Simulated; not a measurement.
## Migration barriers: C vacancy in Be2C (Fm-3m), charge state +2

Consider C vacancy in Be2C (Fm-3m), charge state +2. These are PBE, PAW (plane waves to 420 eV) values and carry that method's errors.

Settings: 96 host sites, the relaxed PBE lattice, a 2×2×2 k-point mesh shifted by half a step, smearing 0.01 eV, spin-restricted, no image-charge correction. Static, classical nuclei. The charge state is imposed; whether it is stable for some Fermi level was not computed. Forms of the defect that were not tried may lie lower.

```tsv
Route	Start site over the lowest site run (eV)	Hop (Å)	Forward barrier (eV)	Backward barrier (eV)	Neighbours at the start	Neighbours at the saddle	Saddle order
one C atom jumps into the vacancy from a nearby C site	0.00	3.00	7.09	7.09	2 Be at 1.82, 4 Be at 1.88, 2 Be at 1.91 Å	2 Be at 1.55 Å	not checked, on a symmetry element
```

Paths come from nudged elastic bands with a climbing image.  A band can be held on a symmetry element, so unchecked saddle points there may be too high.

The whole set of runs took about 1.1 core-hours (a rough figure).
